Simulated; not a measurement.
# zinc-blende ZnSe: the defect H interstitial

Calculation: PBE, PAW (plane waves to 420 eV). A supercell of 64 sites (2×2×2 repeats of a cell of 8 atoms) was used; the energies come from a 2×2×2 shifted sampling of its zone. Site at the start: void with 4Zn nearest. Energies of charged states are corrected for periodic images (point charge plus alignment at distant sites). Dielectric constants: PBE linear response of the host. Host gap at this level: 1.15 eV. These values are not converged in cell size to better than tenths of an eV. The semilocal functional narrows the gap, so deep levels can fall outside it. Spin–orbit coupling is left out. Each state is the lowest found from its start.

The name describes the start; the neighbours show where the atoms ended.

Charges with a result: +1, 0, −1. Others weren't obtained, and one of them could lie lower, also by skipping a charge.

| charge | moment (μB) | largest move off a lattice site (Å) | neighbours of the last H atom of the defect at the end (Å) | image correction with alignment (eV) |
|---|---|---|---|---|
| +1 | not spin-polarised | 0.72 | Se 1.49, Zn 2.10 | 0.17 |
| 0* | 1.0 | 0.60 | Zn 1.66, Se 1.77 | – |
| −1† | not spin-polarised | 1.24 | Zn 1.52, Se 2.33, Zn 3.06, Zn 3.08, Zn 3.09 | 0.15 |

* At this level the carrier isn't localised at the defect: at charge 0 electrons occupy the conduction band. Such a state is shallow or no state of the defect, and this cell gives it no level.

† Not settled in this cell, so no level is given: charge −1: level within 0.1 eV of a band edge or past it.

Not the lowest form: the same atoms on another site or from another start ended lower, by 1.08 eV at charge −1.

Flagged in the runs: a strain field that reaches the edge of the cell.
